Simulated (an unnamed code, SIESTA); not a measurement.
MnO2 (P4_2/mnm, 6 atoms in the cell) computed with different codes at matched settings

Relaxation of cell and atoms.

```xyz
6
Lattice="4.4444 0.0000 0.0000 0.0000 4.4444 0.0000 0.0000 0.0000 2.8958" Properties=species:S:1:pos:R:3 pbc="T T T"
Mn     0.0000     0.0000     0.0000
Mn     2.2222     2.2222     1.4479
O      1.3552     1.3552     0.0000
O      3.0892     3.0892     0.0000
O      0.8670     3.5774     1.4479
O      3.5774     0.8670     1.4479
```
Moments meant for the start (each program seeds them in its own way; μB, in the order of the atoms Mn Mn O O O O): 4.0 4.0 0.0 0.0 0.0 0.0.

Shared settings, as the unnamed code writes them: kpoints.mp_grid.grid = 5 5 7; scf.occupations.method = gaussian; scf.occupations.width = 0.272 eV. Potentials and cutoffs stand in the table.

```
code                                                                                                                      model          final a, c (Å)  size of the net moment (μB/atom)       cutoff
------  -----------------------------------------------------------------------------------------------------------------------  ----------------------  --------------------------------  -----------
unnamed                                                                                                          PBE, PAW files            4.451, 2.877                              0.99      default
SIESTA  GGA PBE, numerical atomic orbitals DZP, PseudoDojo PBE standard norm-conserving potentials (rewritten from UPF to PSML)            4.462, 2.897                              1.00  grid 350 Ry
```

On the unnamed code's run: the magnetic order is the one reached from the typed start; others were not searched systematically. The program warned that, by what it read of turns of the moments, another magnetic order lies lower.

The spread over the programs that give each value: size of the net moment within 0.01 μB/atom.

SIESTA uses small atom-centred bases, whose incompleteness enters pressures, forces and empty levels differently from a plane-wave cutoff. The programs treat the finite-basis stress differently while the cell relaxes: the unnamed code adds an estimate of it.

The starting cell comes from a database of computed structures (which also holds hypothetical and non-ambient phases and stackings), without a prior relaxation at this level. Its lattice was rescaled by a random factor within 2.5 % of one.

Keys are those of the unnamed code.
